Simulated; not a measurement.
The parent structure is BeS in the zinc blende structure (space group F-43m, No. 216; a = 4.876 Å). Axes: x, y, z lie along the cube axes.

(Cell as relaxed with PBE.)

Levels (PAW, earlier PAW set): PBE (420 eV, spin-orbit coupling left out); r2SCAN (500 eV, without spin-orbit coupling).

Each level relaxes its own structure.

| base | PBE | r2SCAN |
|---|---|---|
| volume per atom | 14.49 Å³ | 14.42 Å³ |
| lattice parameter a | 4.876 Å | 4.868 Å |
| band gap | 3.15 eV | 3.59 eV |

Now apply this change: uniaxial stress, 8 GPa compression along z; all other stress components relax to zero.

| quantity | PBE | r2SCAN |
|---|---|---|
| shift of the gap caused by the change | -0.81 eV | -0.80 eV |
| band gap | 2.34 eV | 2.79 eV |
| smallest direct gap | 5.34 eV | 5.92 eV |
| volume per atom | 14.08 Å³ | 14.03 Å³ |

PBE's band gap lies 0.45 eV below r2SCAN's; PBE's smallest direct gap lies 0.58 eV below r2SCAN's; PBE's volume per atom lies 0.042 Å³ above r2SCAN's (0.3 %). Neither level is exact; r2SCAN is the comparison here, not a measurement.

Load acts through the strain it causes; cell and atoms are relaxed under it. Semilocal Kohn–Sham gaps tend to fall short of experiment. Beyond what the load breaks, stability against distortions was not tested.
